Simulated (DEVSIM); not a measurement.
Structure: TaN/Ta2O5/SiO2/p-Si capacitor, at 400 K.

Layer 1 from the left is Ta2O5, thickness (nm) 5.70. Layer 2 from the left is SiO2, thickness (nm) 0.920. Layer 3 from the left is Si, thickness (nm) 6900, Na (cm⁻³) 7e15.

Metal gate on the left, work function 4.4 eV. Fixed charge at the semiconductor interface 3.1e10 cm⁻² (in units of +e); interface traps 3.7e11 cm⁻² eV⁻¹, uniform in energy, neutral level at 0.5 of the gap above the valence band.

This is a model device: material constants are rounded textbook-type values typed into the input, and sizes, dopings and lifetimes were drawn at random. Values at 300 K; Nc and Nv go as T^1.5, mobilities as T to minus their exponent, the gap by Varshni's rule with the affinity fixed.

Ta2O5: gap (eV) 4.4, affinity (eV) 3.3, permittivity 24. SiO2: gap (eV) 9, affinity (eV) 0.9, permittivity 3.9. Si: gap (eV) 1.124, affinity (eV) 4.05, permittivity 11.7, Nc (cm⁻³) 2.86e19, Nv (cm⁻³) 3.1e19, Varshni α (eV/K) 0.000473, Varshni β (K) 636.

Simulated with DEVSIM: 1D Poisson equation in equilibrium, Boltzmann statistics, complete ionisation; no quantum confinement or tunnelling. Metal contacts follow the ideal Schottky-Mott rule: no Fermi-level pinning, no interface dipoles.

### Question
What does the simulation give for the threshold voltage (band bending 2φF), the flat-band voltage, the minimum of the low-frequency capacitance?

### Answer
threshold voltage (band bending 2φF) 0.07 V; flat-band voltage -0.45 V; minimum of the low-frequency capacitance 0.0978 μF/cm².
